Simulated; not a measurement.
Results of G0W0@PBEsol (plane waves, hard PAW, contour deformation) for 1T (CdI2-type) MgCl₂.

The cell has the measured lattice parameters. Conventional cell: a = 3.6410 Å, b = 3.6410 Å, c = 5.9270 Å, α = 90.00°, β = 90.00°, γ = 120.00°.

The quasiparticle gap at Γ at a fixed k mesh 6×6×2:

| response cutoff | value (eV) |
|---|---|
| 100 eV, 284 empty bands | 7.941 |
| 150 eV, 521 empty bands | 8.052 |
| 200 eV, 803 empty bands | 8.109 |

Q: Taking the value to converge with the response cutoff E as E^(−3/2), extrapolate from the last two rows.

A: With y = y∞ + c/w and weights w = 1837 and 2828 for the last two rows, y∞ = (w2 y2 − w1 y1)/(w2 − w1) = (2828 × 8.109 − 1837 × 8.052)/991 = 8.215 eV, which lies 0.106 beyond the last row. Successive pairs of rows give 8.185, 8.215. The limit also hangs on the law assumed, so its last digits aren't firm.

The other settings are not extrapolated, so this is the limit in one setting alone.
